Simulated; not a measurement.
Given:

```
Bi
1.0
    2.21281     1.27757     3.69429
   -2.21281     1.27757     3.69429
    0.00000    -2.55514     3.69429
Bi
2
Direct
  0.24012   0.24012   0.24012
  0.75988   0.75988   0.75988
```

The numbers are results of PBEsol with spin-orbit coupling, rigid bands (plane waves, PAW), not measurements. Condition of this run: hydrostatic pressure 5 GPa with spin-orbit coupling (the target of the relaxation). How the cell was made: cell and atoms relaxed with PBEsol, then loaded as said. The crystal is held in bismuth's ambient-pressure rhombohedral (A7) structure, though real bismuth has changed to other phases by this pressure.

Problem. Is this a good metal at this level?

Solution. No. No gap is resolved, and few carriers conduct, as in a semimetal or a zero-gap semiconductor. N(E_F) = 0.049 states/eV a cell at 300 K and the Drude plasma energy along the best axis is 0.67 eV, against 9 to 13 eV for Cu, Ag and Al at such levels.
